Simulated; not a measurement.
Starting structure for O on the 1x1 (0001) surface of hexagonal WC (cut with top plane W), one in a 2x1 cell, started at the site 'over C at depth 1.4 Å'.

Host crystal: hexagonal WC, a metal or without a clear band gap (PBE).

```
CELL_PARAMETERS angstrom
      5.84411     0.00000     0.00000
     -1.46103     2.53057     0.00000
      0.00000     0.00000    28.00000
ATOMIC_POSITIONS crystal
  W  0.00000 0.00000 0.34912
  W  0.50000 0.00000 0.34912
  C  0.33333 0.33333 0.39763
  C  0.83333 0.33333 0.39763
  W  0.00000 0.00000 0.44911
  W  0.50000 0.00000 0.44911
  C  0.33333 0.33333 0.50000
  C  0.83333 0.33333 0.50000
  W  0.00000 0.00000 0.55089
  W  0.50000 0.00000 0.55089
  C  0.33333 0.33333 0.60237
  C  0.83333 0.33333 0.60237
  W  0.00000 0.00000 0.65088
  W  0.50000 0.00000 0.65088
  O  0.33333 0.33333 0.70874
```

Method: PBE (plane waves to 420 eV, PAW).

Slab: 15 atoms, 8.4 Å thick at the start under the adsorbate (thin: gaps and levels are the slab's own); k 6x12x1, smearing 0.1 eV, dipole-corrected; 6 atoms held, the rest relaxed; symmetry of the start imposed; no spin, no spin-orbit, no U, no dispersion correction. Held atoms (counted from 1): 1, 2, 3, 4, 5, 6.

### Question
Which atoms move most when this structure relaxes, how far, and what energy is gained?

### Answer
the energy falls by 1.28 eV. At the end it is bonded to 3 W. In PBE it is, or lies within 0.03 eV of, the lowest of the starts that converged. Moves over a fifth of the largest (Å, atoms counted from 1):

| atom | Δx | Δy | Δz |
|---|---|---|---|
| O15 | -0.03 | -0.02 | -0.39 |

Path of the relaxation:

| step | E − E_final (eV) | largest force component (eV/Å) |
|---|---|---|
| 1 | 1.284 | 5.279 |
| 2 | 0.234 | 2.500 |
| 3 | 0.015 | 0.445 |
| 4 | 0.003 | 0.149 |
| 5 | 0.000 | 0.054 |
| 6 | 0.000 | 0.016 |
